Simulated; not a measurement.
Here is the system:

```xyz
5
Lattice="8.0787 0.0000 0.0000 4.0394 6.9964 0.0000 4.0394 -2.3321 3.3821" Properties=species:S:1:pos:R:3 pbc="T T T"
Cs     0.0000     0.0000     0.0000
Pb     4.0394     2.3321     1.6910
Br     4.0394     0.0000     0.0000
Br     2.0197     3.4982     0.0000
Br     6.0590     3.4982     0.0000
```

No spin polarisation.

All numbers come from LDA (PAW; 420 eV plane waves; spin-orbit coupling left out). Γ-centred 6×6×6 mesh, Fermi–Dirac width 0.05 eV.

Q: Predict the hole mass, gap character, pressure and band gap.

A: The hole mass is 0.10 mₑ (at T), the gap character comes out as direct at T and the pressure (mean of the normal stresses, compression positive) is 0.13 GPa. The band gap is 1.11 eV.

Spin-orbit coupling, missing from the scalar runs, can matter with Pb. The cells carry an imposed strain or load. Masses are band curvatures over ±0.01 Å⁻¹ around the edge. Stability against distortions was not tested. The cell was made from CsPbBr3 in the cubic perovskite structure (space group Pm-3m, No. 221) by this change: biaxial strain −1.00 %, plane normal [111], relaxed out of plane. Many cubic perovskites are stable only at high temperature; tilts and polar distortions were not tested. This is not the structure that CsPbBr3 has at room temperature and ambient pressure.
